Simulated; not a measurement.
Surface energy of the (111) surface of ScAl3 in its 1x1 cell (cut with top plane 3 Al + Sc, bottom plane 3 Al + Sc), outermost plane spacing 2.37 Å in the ideal cut, worked from total energies, which count from the potentials' own zero.

The numbers are results of PBE (plane waves to 420 eV, PAW), not measurements.

Set-up: 24 atoms, Al18Sc6, 11.9 Å thick at the start; mesh 8x8x1; 0.1 eV smearing; dipole correction on; all atoms relaxed; start symmetry kept, larger cells not searched; no spin, no spin-orbit, no U.

```
quantity                                                value
---------------------------------------------  --------------
slab, Al18Sc6                                  -22496.3231 eV
bulk cell, Al3Sc, on the slab's in-plane mesh   -3750.1335 eV
area of one face                                    29.204 Å²
```

What surface energy follows, as the mean over the slab's two faces?

the slab holds N = 6 bulk cells, so E(slab) − N·E(bulk) = 4.478 eV. Divided by 2A = 58.41 Å² this is 76.7 meV/Å², and with 1 eV/Å² = 16.02 J/m², γ = 1.23 J/m².
